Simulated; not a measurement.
## Bulk modulus of CaScO3 (model structure, started from the PbTiO3 type, P4mm, No. 99, 5 atoms in the cell) at several levels of theory

No measured value is used here.

| level (code) | value (GPa) | cell (Å³/atom) |
|---|---|---|
| LDA | (withheld) | 13.06 |
| PBEsol | 95.6 | 13.54 |
| r²SCAN | 96.7 | 13.72 |

Problem. What belongs in the gaps?

Solution. 
- LDA, value (GPa): 105

LDA, PBEsol, r²SCAN: the bulk modulus is −V dP/dV from two relaxed cells at ±2 % in volume. Each level is taken at its own relaxed cell. Cutoffs differ between the levels. The program's density-functional and Hartree–Fock values are scalar-relativistic unless marked +SOC, with PAW data made under PBE.

A model structure was made by putting elements into a prototype or built by hand; it is no filed structure, need not be a known phase, and can be a saddle point held by its symmetry.
